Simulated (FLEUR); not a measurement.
## Short convergence ladders for a (001) slab of Re (cut from a parent of space group no. 194; 4 atoms in the cell)

```
Re
1.0
    2.74620     0.00000     0.00000
   -1.37310     2.37828     0.00000
    0.00000     0.00000    20.65661
Re
4
Direct
  0.66667   0.33333   0.44629
  0.33333   0.66667   0.33887
  0.66667   0.33333   0.66112
  0.33333   0.66667   0.55371
```

Base method: PBE, all-electron FLAPW (FLEUR, film geometry), scalar-relativistic valence.

Base settings: Kmax = 4.3 1/bohr; GmaxXC = 17.2 1/bohr; xcFunctional = pbe; jspins = 1; l_soc = F; mode = hist; fermiSmearingEnergy = 0.00367493 Htr; mesh (inpgen div1-3) = 6 6 1; inpgen gamma flag = true; Gmax = 17.2 1/bohr.

**The basis cutoff**

Moved along: Gmax, GmaxXC.

The mesh stays at the base's, so the ladder's end is converged at best in this setting alone.

Only quantities that move along the ladder and can be compared are tabulated.

| Kmax | free energy less the last step's (meV/atom) | largest difference of a force vector from the last step's (eV/Å) |
|---|---|---|
| 3.04 1/bohr | 559.15 | 0.018 |
| 3.33 1/bohr | 164.66 | 0.071 |
| 3.6 1/bohr | 59.53 | 0.052 |
| 4.3 1/bohr | 4.16 | 0.010 |
| 4.71 1/bohr | 1.10 | 0.003 |
| 5.27 1/bohr | 0.00 | 0.000 |

Coarsest Kmax that holds the forces within 0.02 eV/Å of the last step, with all finer ones: 4.3 1/bohr; the step before is off by 0.052 eV/Å.

Coarsest Kmax that holds the free energy within 5 meV/atom of the last step, with all finer ones: 4.3 1/bohr; the step before is off by 60 meV/atom.

**The setting dTilda**

The mesh stays at the base's, so the ladder's end is converged at best in this setting alone.

Only quantities that move along the ladder and can be compared are tabulated.

| dTilda | free energy less the last step's (meV/atom) | largest difference of a force vector from the last step's (eV/Å) |
|---|---|---|
| 20.18 bohr | 15.93 | 0.057 |
| 21.18 bohr | 1.13 | 0.004 |
| 22.18 bohr | 0.54 | 0.001 |
| 23.18 bohr | 0.17 | 0.002 |
| 25.18 bohr | 0.00 | 0.000 |

Coarsest dTilda that holds the forces within 0.01 eV/Å of the last step, with all finer ones: 21.18 bohr; the step before is off by 0.057 eV/Å.

Coarsest dTilda that holds the free energy within 5 meV/atom of the last step, with all finer ones: 21.18 bohr; the step before is off by 16 meV/atom.

On the base run: the starting cell has typed, rounded lattice constants, without a prior relaxation at this level. The slab is cut from that crystal, and its faces are unrelaxed. Its lattice was rescaled by up to half a per cent. Spin polarisation is off. Values depend on the basis (sphere radii, cutoffs, local orbitals), which need not be converged. In the base run, forces exceed 1 eV/Å.
